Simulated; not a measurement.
We consider L1₀ (CuAu-type) TiAl, described by LDA (PAW).

Numerical settings: plane-wave cutoff 520 eV, 22×22×16 k mesh (along the axes of the cell as run), Fermi–Dirac smearing of 0.04 eV, no spin polarisation, scalar-relativistic PAW data made under PBE.

Computed at the level's own relaxed cell.

Elastic tensor (GPa, Voigt notation, ions relaxed; axes of the primitive tetragonal cell, whose a and b run along the face diagonals of the face-centred tetragonal cell's base):

```
  209.0    74.7    98.8     0.0     0.0     0.0
   74.7   209.0    98.8     0.0     0.0     0.0
   98.8    98.8   182.4     0.0     0.0     0.0
    0.0     0.0     0.0   125.4     0.0     0.0
    0.0     0.0     0.0     0.0   125.4     0.0
    0.0     0.0     0.0     0.0     0.0    38.8
```

Task: Work out the Voigt, Reuss and Hill averages of the bulk and shear moduli, Young's modulus and Poisson's ratio from the printed constants.

Result: K_V = [C11 + C22 + C33 + 2(C12 + C13 + C23)]/9 = [600.4 + 2 × 272.3]/9 = 127.2 GPa. G_V = [600.4 − 272.3 + 3 × 289.6]/15 = 79.8 GPa. From the compliances S = C⁻¹, K_R = 127.2 and G_R = 62.3 GPa. Hill means: K = 127.2, G = 71.0 GPa. E = 9KG/(3K + G) = 180 GPa, ν = (3K − 2G)/(6K + 2G) = 0.26, K/G = 1.79.

Measured, for comparison: elastic constant C44 109 GPa, elastic constant C33 183 GPa (0 K, extrapolated to 0 K, Ti-56 at.% Al crystal; axes of the face-centred tetragonal cell; as tabulated in Qi et al. (2023), arXiv:2305.11825). Computed less measured: elastic constant C44 +15 %, elastic constant C33 nearly equal. These two are the same in both sets of axes, as the cells share their c axis. C11, C12 and C66 are not, and would have to be rotated before a comparison.

The program is a first-principles code.
